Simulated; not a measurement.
**Carrier doping in MgO**

Base system: MgO in the rock salt structure (space group Fm-3m, No. 225; a = 4.254 Å).

Carriers are added at fixed cell with a uniform background, without spin polarisation (holes in the O 2p bands could spin-polarise at high density, which was not tried); the Fermi–Dirac width is that of 300 K.

Levels (PAW, earlier PAW set): PBE (420 eV, spin-orbit coupling left out); PBEsol (420 eV, spin-orbit coupling left out).

The base cell above is that of PBE; each level relaxes its own structures.

Notes on the quantities. Fermi level from band edge: Fermi level relative to the doped band's edge (positive inside the band; to 0.05 eV).

| case | Fermi level from band edge, PBE | Fermi level from band edge, PBEsol |
|---|---|---|
| electrons 1.0×10^21 cm⁻³ | +0.90 eV | +0.85 eV |
| electrons 7.0×10^21 cm⁻³ | +2.40 eV | +2.35 eV |
| electrons 1.0×10^22 cm⁻³ | +2.75 eV | +2.75 eV |
| electrons 2.0×10^22 cm⁻³ | +3.45 eV | +3.35 eV |
| holes 1.0×10^21 cm⁻³ | +0.05 eV | +0.05 eV |
| holes 7.0×10^21 cm⁻³ | +0.20 eV | +0.25 eV |
| holes 1.0×10^22 cm⁻³ | +0.25 eV | +0.30 eV |
| holes 2.0×10^22 cm⁻³ | +0.40 eV | +0.40 eV |

The two levels differ by at most about 0.10 eV. They put the cases in the same order.

Charged cell with a jellium background: band edges are those of the host's band count, energies are not comparable with the neutral cell, and many-body gap narrowing is missing. Whether these cells are dynamically stable was not tested.
